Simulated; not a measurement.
**Ta2O5: element substitutions**

The reference is Ta2O5 (space group Pmmm, No. 47; a = 3.670 Å, b = 3.859 Å, c = 6.433 Å; a cell from a computed database, its experimental status unchecked).

Each row replaces one element on all its sites; cell and atoms are relaxed.

All numbers come from PBEsol (PAW, spin-orbit coupling left out).

```tsv
change	largest site moment	shortest interatomic distance
base	0.00 μB	1.835 Å
Ta → W	0.50 μB	1.816 Å
Ta → Hf	0.58 μB	1.927 Å
Ta → Tl	0.85 μB	1.320 Å
```

The base was run without spin polarisation, so its moment is zero by construction. The largest moment sits on W in W2O5, but on oxygen in Hf2O5 and Tl2O5. The shortest distance in Tl2O5 is between two oxygen atoms; in the other rows it is between metal and oxygen. For the substituted cells, the magnetic state is the one reached from the starting moments; the real material's order can differ, and small cells can't hold many antiferromagnetic ones. No phonon test of stability was made. As relaxed here, W2O5, Hf2O5 and Tl2O5 are hypothetical phases, not in the database extracts checked. No Hubbard U is applied, and correlation can decide whether such a compound is a metal. Tl2O5 changed shape or symmetry markedly on relaxing and may have left the parent's structure type.
